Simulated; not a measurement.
Consider C (space group I4_132, No. 214; a = 4.105 Å; a hypothetical phase, not in the database extracts checked; relaxed with 0.1 eV smearing).

Perturbation: an isotropic linear strain of +5.52 %; the atoms relax in the strained cell.

Levels (PAW): PBEsol (420 eV, no SOC); r2SCAN (500 eV, scalar-relativistic without spin-orbit coupling).

The geometry is relaxed with PBEsol.

| Property | Result |
|---|---|
| PBEsol pressure | -31.4 GPa |

**Question.** What does r2SCAN give at this geometry for the pressure?

**Answer.** The pressure falls (the tension grows) by 0.32 GPa, from -31.4 GPa to -31.8 GPa.

Single points use the geometry relaxed with PBEsol. Their cutoffs differ, which may shift pressures by as much as the small difference between the two levels here. Whether these cells are dynamically stable was not tested.
